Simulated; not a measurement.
The reference is Rb2InAgCl6 (space group Fm-3m, No. 225; a = 10.557 Å; a cell from a computed database, its experimental status unchecked). Axes: x, y, z lie along the cube axes.

Level of theory: PBE, spin-orbit coupling left out.

Now apply this change: an isotropic linear strain of +0.79 %; the atoms relax in the strained cell.

### Question
Predict the stress tensor and what it implies for the stiffness.

### Answer
Stress of the strained cell less that of the base (GPa, compression positive):
```
  -0.57    0.00    0.00
   0.00   -0.57    0.00
   0.00    0.00   -0.57
```

Then B = −ΔP/(ΔV/V₀) with ΔV/V₀ = 0.0239 gives secant stiffness values (nonlinear terms included at this strain): B ≈ 24 GPa.

Stability against distortions was not tested.
